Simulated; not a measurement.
## Al2Au: response to strain

Base system: Al2Au (space group Fm-3m, No. 225; a = 6.0611 Å; relaxed with 0.1 eV smearing). Axes: x, y, z lie along the cube axes.

Strains are applied to the cell and any free atomic positions relax; under biaxial strain the out-of-plane vector relaxes too.

Level of theory: DFT with PBE, PAW potentials and a 420 eV plane-wave cutoff, no spin-orbit coupling.

```csv
"biaxial strain, plane normal [111], relaxed out of plane (%)",out-of-plane strain (%)
0,0.00
0.42,-0.34
0.83,-0.67
1.25,-0.99
1.67,-1.31
2.08,?
2.5,-1.89
```

Q: Fit ε⊥ = −νε + γε² (strains in %) to the rows shown and predict the withheld row.

A: Least squares on the printed values gives ν = 0.83 (the biaxial Poisson response) and γ = 0.030 (largest residual 0.00 %); this predicts -1.60 %, and the run gives -1.60 %, in agreement.

No phonon test of stability was made.
